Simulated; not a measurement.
What tensor shear ε_xz = +1.71 % does to Hf

Start from Hf in the hcp (Mg type) structure (space group P6_3/mmc, No. 194; a = 3.2040 Å, c = 5.0726 Å; relaxed with 0.1 eV smearing). Axes: x lies along a and z along c of the hexagonal cell.

Modification: a pure shear with ε_xz = ε_zx = 0.0171; the atoms relax in the strained cell.

Method: plane-wave PAW DFT at the PBE level (unnamed code 420 eV), no SOC. Γ-centred 21×21×12 mesh, Fermi–Dirac width 0.1 eV.

The volume per atom stays essentially unchanged (22.55 Å³ against 22.54 Å³) and the space group changes from P6_3/mmc (No. 194) to C2/c (No. 15). The energy goes up by 4.1 meV/atom and the band gap is still zero. The stress (xx, yy, zz, yz, xz, xy; compression positive) comes out as (0.0, 0.0, 0.1, 0.0, -1.7, 0.0) GPa.

Cost of the whole job for the changed cell (relaxation, final SCF and bands): roughly 4 core-minutes.

Stability against distortions was not tested. All final runs are without spin polarisation.
